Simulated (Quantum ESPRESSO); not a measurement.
## Predicting one run from its neighbours: the energy against the mesh, BP (R3m, 2 atoms in the cell)

```yaml
crystal:
  lattice:
    - [0.00000, 2.28135, 2.28135]
    - [2.28135, 0.00000, 2.28135]
    - [2.28135, 2.28135, 0.00000]
  atoms:
    - { symbol: B, position: [0.00633, 0.00633, 0.00633] }
    - { symbol: P, position: [0.25000, 0.25000, 0.25000] }
```

Method of the run: PBE, SSSP 1.1.2 efficiency (PBE) pseudopotentials (plane waves; Quantum ESPRESSO 7.5).

Base settings: ecutwfc = 40 Ry; ecutrho = 320 Ry; occupations = smearing; smearing = fermi-dirac; degauss = 0.0036749 Ry; potentials = {B: b_pbe_v1.4.uspp.F.UPF, P: P.pbe-n-rrkjus_psl.1.0.0.UPF}; K_POINTS = automatic 9 9 9 0 0 0; conv_thr = 1e-10 Ry; mixing_beta = 0.5.

The last step of the ladder, which sets the zero, is K_POINTS = automatic 27 27 27 0 0 0.

The starting cell has typed, rounded lattice constants, without a prior relaxation at this level. Its lattice was rescaled by up to half a per cent. One atom was moved a little off its site on purpose. Forces in the cell shown exceed 1 eV/Å.

The meshes are centred on Γ.

In a gapped crystal the sum over the mesh converges exponentially with the size of the supercell that the mesh stands for: ln(ΔF) = a + b·N.

| K_POINTS | divisions along the first axis | F less the last step's (meV/atom) | ln of it |
|---|---|---|---|
| automatic 5 5 5 0 0 0 | 5 | 26.02 | 3.259 |
| automatic 6 6 6 0 0 0 | 6 | 8.58 | 2.149 |
| automatic 7 7 7 0 0 0 | 7 | 2.98 | 1.092 |
| automatic 8 8 8 0 0 0 | 8 | ? | ? |
| automatic 9 9 9 0 0 0 | 9 | 0.40 | -0.916 |

Q: Fit the line to the 4 rows given and predict the withheld one.

A: Means: x̄ = 6.7500, ȳ = 1.3960. Σ(x − x̄)(y − ȳ) = -9.103 and Σ(x − x̄)² = 8.750, so b = -1.040 and a = ȳ − b·x̄ = 8.4160; each further division cuts the miss by a factor of 2.8. The largest residual of the fitted rows is 0.044. At x = 8 the line gives 0.096, that is 1.10 meV/atom. The run gave 1.07 meV/atom, a miss of 0.03 meV/atom (3 %). The table is a window of a longer ladder. The rows were chosen because the form fits them, the withheld one included, so this shows the method and is no test of the form.

Left out of this page: 13 runs of the series outside the window shown, repeating another row's setting, or not comparable.
